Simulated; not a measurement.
SnO₂ under load (space group P4_2/mnm), PBE, rigid bands. Condition of this run: hydrostatic pressure of 8 GPa (compression positive) (the target of the relaxation). Band gap 1.43 eV, N_c = 2.28e18 cm⁻³ and N_v = 4.52e19 cm⁻³ at 300 K, conductivity masses along y (a = (4.69, 0.00, 0.00) Å; b = (0.00, 4.69, 0.00) Å; c = (0.00, 0.00, 3.19) Å) of 0.227 mₑ (electrons) and 1.41 mₑ (holes). Take k_BT = 0.02585 eV.

Task: What thermal injection velocity √(2k_BT/πm) limits a ballistic channel along the direction named?

Result: 1.13e7 cm/s for electrons and 4.53e6 cm/s for holes, a ratio of √(m_h/m_e) = 2.49, for dilute carriers.

Task: Find the intrinsic carrier density and the intrinsic Fermi level.

Result: n_i = √(N_c N_v) exp(−E_g/2k_BT) = 1.02e19 × exp(−27.66) = 9.9e6 cm⁻³. The level lies (k_BT/2) ln(N_v/N_c) = 39 meV from mid-gap (positive towards the conduction band). Each 0.1 eV added to the gap lowers n_i by a factor of 6.9.

Rigid bands with the computed gap. PBE puts the gap of SnO₂ far too low, so the real intrinsic density is many orders of magnitude smaller. The masses take one relaxation time for all states. Spin-orbit coupling is left out; where it splits the top of the valence band, N_v and the p-type Seebeck coefficient come out somewhat high without it. Geometry: cell and atoms relaxed with PBEsol.
